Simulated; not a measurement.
Run on Co (Fm-3m, 1 atom in the cell): relaxation of cell and atoms.

Method: LDA (PW92), default PAW files made with PBE (plane waves).

```xyz
1
Lattice="0.0000 1.7400 1.7400 1.7400 0.0000 1.7400 1.7400 1.7400 0.0000" Properties=species:S:1:pos:R:3 pbc="T T T"
Co     0.0000     0.0000     0.0000
```
Moments meant for the start (each program seeds them in its own way; μB, in the order of the atoms Co): 3.0.

Reference input (self-consistent single point, DFT, LDA (PW92), plane waves, default PAW files made with PBE): basis.ecutwfc = 420 eV; kpoints.mp_grid.grid = 13 13 13; hamiltonian.xc = lda; hamiltonian.pseudopotentials = {kind: paw} (the program's default PAW files); magnetization.spin_polarized = true; scf.occupations.method = fermi_dirac; scf.occupations.width = 0.1 eV. This run's input differs from it in these lines:

```diff
@@ -22,2 +22,4 @@
     width: 0.1
+relax:
+  cell: {}
 output:
```

Output (repeated stretches shortened):

```
   [... SCF lines of the steps left out ...]
relax step   1: F+E_penalty+E_count = -5062.74604427 eV  Δ(F+E_penalty+E_count) = +0.000e0 eV  max|allowed force component| = 0.000e0 eV/Å  Δτ_max = 0.0000 Å  P = -10.871 GPa  Ω = 10.535 Å³  (11 SCF iters, dr2 threshold 1.00e-7 eV, accepted)
relax step   2: F+E_penalty+E_count = -5062.75914676 eV  Δ(F+E_penalty+E_count) = -1.310e-2 eV  max|allowed force component| = 0.000e0 eV/Å  Δτ_max = 0.0000 Å  P = -5.259 GPa  Ω = 10.286 Å³  energy of the carried Pulay correction = +4.833e-4 eV  (8 [...]
   [... lines left out ...]
relax step   6: F+E_penalty+E_count = -5062.76245093 eV  Δ(F+E_penalty+E_count) = -1.339e-5 eV  max|allowed force component| = 0.000e0 eV/Å  Δτ_max = 0.0000 Å  P = +0.001 GPa  Ω = 10.070 Å³  energy of the carried Pulay correction = +1.082e-5 eV  (5 [...]
relax step   7: F+E_penalty+E_count = -5062.76243480 eV  Δ(F+E_penalty+E_count) = +1.612e-5 eV  max|allowed force component| = 0.000e0 eV/Å  Δτ_max = 0.0000 Å  P = -0.001 GPa  Ω = 10.070 Å³  stress off target by 8.41e-4 GPa  SCF on the basis [...]
basis re-selected at this cell: Δ(F+E_penalty+E_count) = +1.612e-5 eV, ΔP = -0.002 GPa vs the last step
the relaxation's final electronic state is not compared with the one that a single-point calculation of its input finds at the relaxed geometry …
Magnetization: 1.5574 μB (9.2787 up, 7.7213 down)
Absolute magnetization: 1.6394 μB (∫|ρ↑−ρ↓|, with the PAW one-centre terms)
Spin contamination: 0.0146 ħ² per cell (⟨S²⟩ above its minimum at these occupations)
Per-site moments (μB) at R_I (Å): [(1.5947660581352328, 0.9998728477521945)]
Free energy (F): -5062.762435 eV
   [... lines left out ...]
Fermi energy:    20.002906 eV
   [... lines left out ...]
to start a new deck from the relaxed geometry:
  cell:  # Å, volume = 10.0704 Å³
    - [4.2992201903247085e-35, 1.7139802932603179, 1.713980293260318]
    - [1.713980293260318, -3.487145238769825e-34, 1.713980293260318]
    - [1.713980293260318, 1.7139802932603179, 5.063525957689993e-34]
  atoms:
    - { symbol: Co, position: [0.0, 0.0, 0.0] }
```

The run converged. 

Summary of the result:
- Free energy E − TS (on the zero of these files): -5062.7624 eV
- Fermi level (on the code's own zero): 20.00 eV
- Pressure: 0.00 GPa
- Size of the cell's spin moment: 1.56 μB
- Final cell: a = 2.4239 Å, b = 2.4239 Å, c = 2.4239 Å, α = 60.00°, β = 60.00°, γ = 60.00°
- Final volume per atom: 10.07 Å³
- Relaxation steps: 7

The starting cell comes from a database of computed structures (which also holds hypothetical and non-ambient phases and stackings), without a prior relaxation at this level. Its lattice was rescaled by a random factor within 2.5 % of one. With one magnetic atom in the cell only a parallel order is possible. The relaxation keeps the symmetry of its start, so its end need not be a minimum. The program's pressure includes its estimate of the finite-basis (Pulay) stress.

Keys are those of the program.
